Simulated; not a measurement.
Some atoms of an NVE trajectory of MoSi2 (C11b type), cell Si36Mo18, with the crystal as the starting point, held near 4 GPa [in the run: it stayed crystalline; mean temperature 299 K (target 300 K); density 6.27 g/cm³]; time step 2.0 fs, velocity Verlet. Method: PBE (plane waves, PAW). On the run's last frame a denser k-mesh moved the forces by 0.048 eV/Å rms, the static pressure by 0.12 GPa and the free energy by 3 meV/atom, which is about how far such values are converged.

| atom | mass (u) | x y z (Å) | v (Å/fs) | F (eV/Å) |
|---|---|---|---|---|
| Mo24 | 95.950 | 4.77430 1.46682 4.08128 | 0.000775 -0.000583 -0.000066 | 0.7727 -0.1717 0.2310 |
| Mo29 | 95.950 | 3.29913 3.04673 0.18536 | 0.000782 -0.001437 -0.004087 | -0.8536 0.4289 -0.1052 |
| Si31 | 28.085 | 4.80426 7.88635 1.44550 | 0.000557 -0.000548 0.000685 | 0.4476 0.1526 0.4768 |
| Si43 | 28.085 | 8.02031 4.77839 1.41884 | 0.000902 0.000879 -0.001694 | 0.2293 -1.0075 0.7998 |

Q: Give their positions one step later.

A: x' = x + vΔt + FΔt²/(2m), with 1 eV/(Å·u) = 0.0096485 Å/fs².
```csv
atom,x' y' z' (Å)
Mo24,4.77600 1.46562 4.08119
Mo29,3.30052 3.04394 0.17716
Si31,4.80568 7.88536 1.44720
Si43,8.02227 4.77946 1.41600
```
